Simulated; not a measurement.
Reference: monolayer SnSe2, PBE, rigid bands (plane waves, PAW, scalar-relativistic); axes and stresses refer to this cell.

```yaml
crystal:
  lattice:
    - [3.86814, 0.00000, 0.00000]
    - [-1.93407, 3.34991, 0.00000]
    - [0.00000, 0.00000, 19.09975]
  atoms:
    - { symbol: Sn, position: [0.00000, 0.00000, 0.50000] }
    - { symbol: Se, position: [0.33333, 0.66667, 0.58352] }
    - { symbol: Se, position: [0.66667, 0.33333, 0.41648] }
```

* **electron conductivity mass**: 0.34 mₑ
* **hole conductivity mass**: 0.44 mₑ
* **band gap**: 0.79 eV

Task: Change: biaxial strain +2 % with spin-orbit coupling. What happens to electron conductivity mass, hole conductivity mass, band gap?

Result: electron conductivity mass goes up to 0.36 mₑ; hole conductivity mass goes up to 0.52 mₑ; band gap goes up to 0.85 eV.

Task: Change: biaxial strain +3 % with spin-orbit coupling. What happens to electron conductivity mass, hole conductivity mass, band gap?

Result: electron conductivity mass rises to 0.37 mₑ; hole conductivity mass goes up to 0.55 mₑ; band gap grows to 0.88 eV.

Task: Change: biaxial strain -1 % with spin-orbit coupling. What happens to electron conductivity mass, hole conductivity mass, band gap?

Result: electron conductivity mass moves little, to 0.35 mₑ; hole conductivity mass increases to 0.57 mₑ; band gap falls to 0.70 eV.

Masses are for dilute carriers at 300 K, harmonic means over directions unless an axis is named. Spin-orbit coupling is left out unless a row names it; without it hole values are far off for these elements. The structure type is held under load, also where the real crystal would transform.

Model free-standing layer, not matched to a measured one here: monolayer SnSe2.
